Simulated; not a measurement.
## Bi2(Te,Se)3: Bi18Se25Te2

A 45-atom cell of Bi2(Te,Se)3 started in the tetradymite structure, site fractions Te 0.074, Se 0.926, short-range order -0.08 in the first shell of the mixed sites (0 is random, a negative value favours unlike neighbours), space group C2/m at the end, an ordered arrangement that its symmetry holds.

The mixing enthalpy is taken against the end members in the tetradymite type, relaxed in the same cell and mesh.

Calculation: PBE+D3(BJ) (plane waves to 420 eV, PAW). Spin–orbit coupling is left out; with elements this heavy it can move edges by tenths of an eV. Its k-point mesh 2×2×3, Fermi–Dirac width 0.01 eV.

The volume per atom comes out as 28.65 Å³ and the Bi–Se bonds is 2.974 Å on average, from 2.854 to 3.083 (102). The Bi–Te bonds comes out as 3.029 Å on average, from 3.012 to 3.037 (6) and the mixing enthalpy per site of the mixed sublattice comes out as 1 meV. The departure of the mean lattice parameter from Vegard's line is under 0.15 %, inside the noise of the relaxations and the PBE gap over the mesh and listed points off it is 0.12 eV.

```yaml
crystal:
  lattice:
    - [12.47953, 0.00000, 0.00000]
    - [-6.23977, 10.80550, 0.01691]
    - [0.00000, -2.38622, 9.55834]
  atoms:
    - { symbol: Bi, position: [0.13337, 0.26696, 0.20279] }
    - { symbol: Bi, position: [0.13727, 0.60066, 0.19796] }
    - { symbol: Bi, position: [0.13345, 0.93356, 0.19895] }
    - { symbol: Bi, position: [0.46692, 0.26696, 0.20279] }
    - { symbol: Bi, position: [0.46741, 0.60149, 0.20469] }
    - { symbol: Bi, position: [0.46777, 0.93319, 0.19918] }
    - { symbol: Bi, position: [0.79596, 0.25858, 0.19608] }
    - { symbol: Bi, position: [0.79673, 0.60066, 0.19796] }
    - { symbol: Bi, position: [0.79875, 0.93319, 0.19918] }
    - { symbol: Bi, position: [0.20125, 0.40014, 0.80082] }
    - { symbol: Bi, position: [0.20327, 0.73267, 0.80204] }
    - { symbol: Bi, position: [0.20404, 0.07475, 0.80392] }
    - { symbol: Bi, position: [0.53223, 0.40014, 0.80082] }
    - { symbol: Bi, position: [0.53259, 0.73184, 0.79531] }
    - { symbol: Bi, position: [0.53308, 0.06637, 0.79721] }
    - { symbol: Bi, position: [0.86655, 0.39977, 0.80105] }
    - { symbol: Bi, position: [0.86273, 0.73267, 0.80204] }
    - { symbol: Bi, position: [0.86663, 0.06637, 0.79721] }
    - { symbol: Se, position: [0.00003, 0.00076, 0.99977] }
    - { symbol: Se, position: [0.99997, 0.33258, 0.00023] }
    - { symbol: Se, position: [0.00000, 0.66667, 0.00000] }
    - { symbol: Se, position: [0.33406, 0.00076, 0.99977] }
    - { symbol: Se, position: [0.33570, 0.33806, 0.00565] }
    - { symbol: Se, position: [0.33756, 0.66667, 0.00000] }
    - { symbol: Se, position: [0.66430, 0.99527, 0.99435] }
    - { symbol: Se, position: [0.66594, 0.33258, 0.00023] }
    - { symbol: Se, position: [0.66244, 0.66667, 0.00000] }
    - { symbol: Se, position: [0.07224, 0.14348, 0.63537] }
    - { symbol: Se, position: [0.07216, 0.47418, 0.63755] }
    - { symbol: Te, position: [0.07123, 0.80913, 0.61751] }
    - { symbol: Se, position: [0.40457, 0.14348, 0.63537] }
    - { symbol: Se, position: [0.40274, 0.47214, 0.63332] }
    - { symbol: Se, position: [0.40333, 0.80790, 0.63306] }
    - { symbol: Se, position: [0.73795, 0.14256, 0.63396] }
    - { symbol: Se, position: [0.73535, 0.47418, 0.63755] }
    - { symbol: Se, position: [0.73790, 0.80790, 0.63306] }
    - { symbol: Se, position: [0.26210, 0.52544, 0.36694] }
    - { symbol: Se, position: [0.26465, 0.85915, 0.36245] }
    - { symbol: Se, position: [0.26205, 0.19077, 0.36604] }
    - { symbol: Se, position: [0.59667, 0.52544, 0.36694] }
    - { symbol: Se, position: [0.59726, 0.86119, 0.36668] }
    - { symbol: Se, position: [0.59543, 0.18985, 0.36463] }
    - { symbol: Te, position: [0.92877, 0.52421, 0.38249] }
    - { symbol: Se, position: [0.92784, 0.85915, 0.36245] }
    - { symbol: Se, position: [0.92776, 0.18985, 0.36463] }
```
